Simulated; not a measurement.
We look at the energy change from cell B to cell A (H + O put in, at the MgN4 site of a single graphene layer). Reaction: cell B + H2O (gas) → cell A + 1/2 H2 (gas). Negative: the products are lower in energy.

Cell A: a layer of C (graphite, P6₃/mmc), 52 atoms, hexagonal cell of 12.32 Å (131.6 Å²), symmetry P1 within 0.02 Å, 4.2 Å thick under 15 Å of vacuum, in-plane vectors held at the crystal's; planes from bottom to top: C44N4 | Mg | O2 | H, its two faces unlike (dipole correction applied); 2 C missing from the crystal's sites; added, foreign or displaced atoms, above the top plane and within the planes: MgHN4O2 bound through N to 2 C at 1.35–1.36 Å; spin state with PBE: net moment 0.2 μB a cell, k-point mesh 2×2×1.
```xyz
52
Lattice="12.3248 0.0000 0.0000 -6.1624 10.6736 0.0000 0.0000 0.0000 19.0313" Properties=species:S:1:pos:R:3 pbc="T T T"
C     -0.0237     1.4631     7.9444
C      1.2205     0.7810     7.9418
C     -1.2774     3.5729     7.9143
C     -0.0363     2.8922     7.9589
C     -2.5083     5.7196     7.8330
C     -1.2905     5.0009     7.8938
C     -3.7186     7.8688     7.8258
C     -2.5082     7.1431     7.8337
C     -4.9372    10.0233     7.8960
C     -3.7186     9.3013     7.8690
C      2.4438     1.5323     7.9730
C      3.6673     0.7810     7.9423
C      1.1702     3.6687     8.0378
C      2.4440     2.9746     8.0333
C     -0.0696     5.6946     7.9932
N      1.1021     5.0294     8.1065
C     -1.2906     7.8618     7.8958
C     -0.0699     7.1679     7.9949
C     -2.4998    10.0232     7.9025
C     -1.2774     9.2897     7.9167
C      4.9116     1.4629     7.9422
C      6.1387     0.7260     7.9452
C      3.7178     3.6688     8.0176
C      4.9240     2.8920     7.9450
N      3.7850     5.0297     8.0615
N      1.1018     7.8331     8.1096
C     -0.0363     9.9705     7.9608
C      1.1702     9.1941     8.0396
C      7.3829     1.4082     7.9414
C      8.6062     0.6569     7.9719
C      6.1646     3.5731     7.8981
C      7.3874     2.8394     7.8950
C      4.9556     5.6942     7.9502
C      6.1775     5.0006     7.8682
N      3.7848     7.8328     8.0599
C      4.9558     7.1681     7.9511
C      2.4439     9.8880     8.0327
C      3.7177     9.1939     8.0168
C      9.8296     1.4080     7.9405
C     11.0740     0.7262     7.9411
C      8.6061     3.5614     7.8671
C      9.8249     2.8395     7.9003
C      7.3956     5.7195     7.8193
C      8.6060     4.9940     7.8245
C      6.1779     7.8621     7.8699
C      7.3958     7.1432     7.8202
C      4.9240     9.9707     7.9446
C      6.1649     9.2895     7.8988
Mg     2.4591     6.4322     8.8493
O      2.4922     6.5344    10.8079
O      3.8564     6.1106    11.0652
H      3.9766     6.4378    11.9759
```

Cell B: a layer of C (graphite, P6₃/mmc), 50 atoms, hexagonal cell of 12.32 Å (131.6 Å²), symmetry Cm within 0.02 Å, 3.0 Å thick under 15 Å of vacuum, in-plane vectors held at the crystal's; planes from bottom to top: C44N4 | Mg | O, its two faces unlike (dipole correction applied); 2 C missing from the crystal's sites; added, foreign or displaced atoms, above the top plane and within the planes: MgN4O bound through N to 2 C at 1.35–1.36 Å; spin state with PBE: net moment 1.1 μB a cell, k-point mesh 2×2×1.
```yaml
crystal:
  lattice:
    - [12.32481, 0.00000, 0.00000]
    - [-6.16240, 10.67360, 0.00000]
    - [0.00000, 0.00000, 17.81875]
  atoms:
    - { symbol: C, position: [0.06712, 0.13522, 0.44743] }
    - { symbol: C, position: [0.13613, 0.07139, 0.44739] }
    - { symbol: C, position: [0.06424, 0.33288, 0.44540] }
    - { symbol: C, position: [0.13300, 0.26909, 0.44797] }
    - { symbol: C, position: [0.06495, 0.53396, 0.44093] }
    - { symbol: C, position: [0.13008, 0.46661, 0.44401] }
    - { symbol: C, position: [0.06737, 0.73531, 0.44091] }
    - { symbol: C, position: [0.13168, 0.66742, 0.44098] }
    - { symbol: C, position: [0.06949, 0.93727, 0.44498] }
    - { symbol: C, position: [0.13457, 0.86967, 0.44335] }
    - { symbol: C, position: [0.27062, 0.14179, 0.44916] }
    - { symbol: C, position: [0.33470, 0.07137, 0.44746] }
    - { symbol: C, position: [0.26724, 0.34186, 0.45223] }
    - { symbol: C, position: [0.33816, 0.27687, 0.45251] }
    - { symbol: C, position: [0.26177, 0.53154, 0.44912] }
    - { symbol: N, position: [0.32559, 0.46938, 0.45544] }
    - { symbol: C, position: [0.26416, 0.73476, 0.44407] }
    - { symbol: C, position: [0.33092, 0.66982, 0.44913] }
    - { symbol: C, position: [0.26724, 0.93724, 0.44509] }
    - { symbol: C, position: [0.33206, 0.86849, 0.44555] }
    - { symbol: C, position: [0.46754, 0.13521, 0.44751] }
    - { symbol: C, position: [0.53259, 0.06615, 0.44748] }
    - { symbol: C, position: [0.47406, 0.34186, 0.45216] }
    - { symbol: C, position: [0.53551, 0.26908, 0.44795] }
    - { symbol: N, position: [0.54323, 0.46940, 0.45518] }
    - { symbol: N, position: [0.45690, 0.73198, 0.45541] }
    - { symbol: C, position: [0.46462, 0.93228, 0.44803] }
    - { symbol: C, position: [0.52608, 0.85950, 0.45219] }
    - { symbol: C, position: [0.66543, 0.12999, 0.44733] }
    - { symbol: C, position: [0.72951, 0.05958, 0.44899] }
    - { symbol: C, position: [0.66807, 0.33287, 0.44535] }
    - { symbol: C, position: [0.73290, 0.26411, 0.44491] }
    - { symbol: C, position: [0.66919, 0.53153, 0.44882] }
    - { symbol: C, position: [0.73595, 0.46659, 0.44383] }
    - { symbol: N, position: [0.67454, 0.73199, 0.45515] }
    - { symbol: C, position: [0.73835, 0.66984, 0.44884] }
    - { symbol: C, position: [0.66198, 0.92450, 0.45237] }
    - { symbol: C, position: [0.73290, 0.85952, 0.45205] }
    - { symbol: C, position: [0.86400, 0.12997, 0.44725] }
    - { symbol: C, position: [0.93302, 0.06614, 0.44737] }
    - { symbol: C, position: [0.86556, 0.33169, 0.44319] }
    - { symbol: C, position: [0.93065, 0.26410, 0.44488] }
    - { symbol: C, position: [0.86844, 0.53394, 0.44082] }
    - { symbol: C, position: [0.93276, 0.46605, 0.44081] }
    - { symbol: C, position: [0.87006, 0.73477, 0.44389] }
    - { symbol: C, position: [0.93518, 0.66740, 0.44089] }
    - { symbol: C, position: [0.86714, 0.93228, 0.44787] }
    - { symbol: C, position: [0.93591, 0.86849, 0.44535] }
    - { symbol: Mg, position: [0.50023, 0.60071, 0.50068] }
    - { symbol: O, position: [0.50103, 0.60065, 0.60887] }
```

Reference: an isolated H2 molecule (singlet) in a box of 11 × 11 × 13 Å.

Reference: an isolated H2O molecule (singlet) in a box of 11 × 13 × 13 Å.

Computed with an electronic-structure code (plane waves, PAW), its PAW set soft_1, cutoff 420 eV, 500 eV for r2SCAN. The structures are at rest with PBE+D3(BJ), within the held lattices; other levels are single points on them. Neutral cells; Fermi-Dirac smearing of at most 0.05 eV in the solids, energies taken to zero width. The lattices are those relaxed with PBE+D3(BJ), so at other levels the solids can be strained, which adds to the spread. Larger cells are relaxed from a start prepared with the learned potential CHGNet till forces fall under 0.03 eV/Å, which some starts already meet. A dispersion term (D3(BJ), or D4 for r2SCAN) was computed beside these levels and is taken off wherever the name lacks it. Space groups of crystals are read within 0.01 Å. Static lattices, no vibrational contributions. Cells are local rest points, mostly with their start's symmetry. No search over spin orders was made beyond those shown. No correction for cell size.

Give the value at the level PBE.

0.27 eV, for cell B + H2O (gas) → cell A + 1/2 H2 (gas).

How does the value move with the functional?


```json
[
 {"Level": "PBE+D3(BJ)", "value (eV)": "0.21", "less PBE": "-0.06"},
 {"Level": "r2SCAN", "value (eV)": "0.51", "less PBE": "0.24"},
 {"Level": "r2SCAN+D4", "value (eV)": "0.47", "less PBE": "0.20"}
]
```

The levels shown span 0.30 eV, from PBE+D3(BJ) (0.21) to r2SCAN (0.51).

The program is a code for electronic structure.
